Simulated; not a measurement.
Step 2 of the relaxation of Ti on the Sn site in rutile SnO2, charge 0: positions (Å) and forces (eV/Å). Level of theory: PBE, PAW (plane waves to 420 eV). 2×2×2 shifted k-points, no spin polarisation. The relaxation began from host sites, with small random moves.

```
72
Lattice="9.6548 0.0000 0.0000 0.0000 9.6548 0.0000 0.0000 0.0000 9.7153" Properties=species:S:1:pos:R:3:forces:R:3 pbc="T T T"
Ti     0.0703     0.0147     0.0159   -0.3216   -0.1248   -0.0056
Sn     2.4138     2.4097     1.6096   -0.2329    0.0154    0.0220
O      0.9263     3.8848     1.6147   -0.0391   -0.0673    0.0405
O      1.4301     1.4317    -0.0009   -0.0370   -0.0761   -0.0311
O      3.3228     3.3328     0.0020    0.0507   -0.0041   -0.1817
O      3.8707     0.9332     1.6238    0.1176   -0.1237   -0.0027
Sn     0.0007    -0.0052     3.2371   -0.1246    0.1008   -0.1764
Sn     2.3999     2.4026     4.8451    0.1246    0.2750    0.2898
O      0.9378     3.9022     4.8699   -0.0320   -0.0265   -0.1037
O      1.4666     1.4811     3.2356   -0.0648   -0.0815   -0.1294
O      3.3317     3.3509     3.2251    0.0065   -0.0535    0.1262
O      3.8787     0.9329     4.8640    0.0294   -0.0489   -0.1070
Sn    -0.0347     0.0046     6.5013    0.2916   -0.0788   -0.0110
Sn     2.3929     2.4118     8.0779    0.1743   -0.0557    0.3648
O      0.9285     3.8860     8.1081   -0.1623    0.0684   -0.0741
O      1.4715     1.4646     6.4858   -0.1265   -0.0955   -0.1311
O      3.3327     3.3489     6.4790    0.0572   -0.0183   -0.1231
O      3.8757     0.9219     8.1057   -0.0791    0.1054   -0.0610
Sn    -0.0077     4.8306     0.0080   -0.1788   -0.1952   -0.1071
Sn     2.3783     7.2524     1.5961    0.4410   -0.1478    0.3348
O      0.9035     8.7396     1.5811   -0.0446    0.1816   -0.4962
O      1.4666     6.2986     0.0105    0.1338    0.1281   -0.2473
O      3.3478     8.1936     0.0063   -0.1530   -0.1529   -0.0688
O      3.8856     5.7527     1.6100   -0.0224    0.0243    0.0545
Sn    -0.0040     4.8230     3.2397    0.0785    0.1381    0.0367
Sn     2.4134     7.2553     4.8464   -0.0693   -0.2652    0.1920
O      0.9177     8.7177     4.8650    0.0196    0.0643    0.0324
O      1.4803     6.3033     3.2235   -0.0245    0.0843    0.0758
O      3.3481     8.1705     3.2313   -0.1129    0.0305   -0.1224
O      3.8887     5.7585     4.8663    0.0242    0.0549   -0.0750
Sn    -0.0104     4.8348     6.4798    0.1765    0.1438    0.0831
Sn     2.4059     7.2568     8.0985   -0.1611    0.0048    0.2034
O      0.8724     8.7440     8.1838    0.1651    0.0387    0.2153
O      1.4719     6.3309     6.4904   -0.1418   -0.0970   -0.1283
O      3.3205     8.1835     6.4869    0.1484    0.2007   -0.0878
O      3.8631     5.7640     8.1024    0.3103   -0.2346    0.0277
Sn     4.8339     0.0157     0.0058   -0.1174   -0.1143   -0.0313
Sn     7.2693     2.3948     1.6197   -0.1889   -0.1745    0.0450
O      5.7783     3.8628     1.6210   -0.2757    0.2212    0.0418
O      6.2938     1.4767     0.0027    0.0689    0.0611    0.0097
O      8.1537     3.3244     0.0015    0.4217    0.4128   -0.0327
O      8.7468     0.8953     1.5427    0.0996    0.0207   -0.0097
Sn     4.8234    -0.0009     3.2391   -0.1057   -0.0450    0.1065
Sn     7.2401     2.4022     4.8618   -0.1545    0.2483   -0.0644
O      5.7559     3.8986     4.8587    0.1012   -0.0960    0.0173
O      6.2912     1.4739     3.2514    0.2699    0.0981   -0.1657
O      8.1734     3.3561     3.2498   -0.0693   -0.2416   -0.0939
O      8.7295     0.9453     4.8592   -0.0518   -0.0174   -0.0109
Sn     4.8151     0.0080     6.4813   -0.0512   -0.1792    0.1119
Sn     7.2802     2.3739     8.0974   -0.4846    0.2995    0.0252
O      5.7659     3.8739     8.1054   -0.0494    0.0479   -0.0983
O      6.2952     1.4767     6.4720    0.1650    0.0354    0.1193
O      8.1765     3.3546     6.4680   -0.0960   -0.1989    0.1374
O      8.7209     0.9034     8.1452    0.3048   -0.1498    0.3913
Sn     4.8239     4.8089     0.0027   -0.0123   -0.0489   -0.0127
Sn     7.2318     7.2540     1.5822    0.3346    0.0623    0.4960
O      5.7533     8.7231     1.6253   -0.0145    0.0755   -0.0601
O      6.2961     6.2923     0.0123    0.1845    0.2199   -0.2712
O      8.2134     8.2199     0.0124    0.0226    0.0105    0.0045
O      8.7161     5.7611     1.6191    0.0001    0.0209    0.0095
Sn     4.8270     4.8233     3.2355    0.0021    0.0612   -0.1007
Sn     7.2399     7.2475     4.8377   -0.0592   -0.0964    0.3651
O      5.7398     8.7112     4.8709    0.0465    0.0159   -0.1342
O      6.3194     6.3047     3.2089   -0.0165    0.0602    0.1688
O      8.1817     8.1904     3.2364   -0.1767   -0.1100   -0.1651
O      8.7316     5.7811     4.8590    0.0022   -0.0606   -0.0753
Sn     4.8430     4.8356     6.4888   -0.0865    0.0273    0.0473
Sn     7.2606     7.2804     8.1339   -0.0266   -0.2832   -0.4061
O      5.7494     8.7125     8.1012   -0.0454    0.1380    0.0209
O      6.3300     6.3256     6.4868   -0.0867   -0.0796    0.0459
O      8.1792     8.1792     6.4899   -0.0506    0.0122   -0.1411
O      8.7191     5.7617     8.1025   -0.0252    0.0343    0.0832
```

The cell's energy here lies 0.17 eV above the relaxed end, reached after 5 steps.
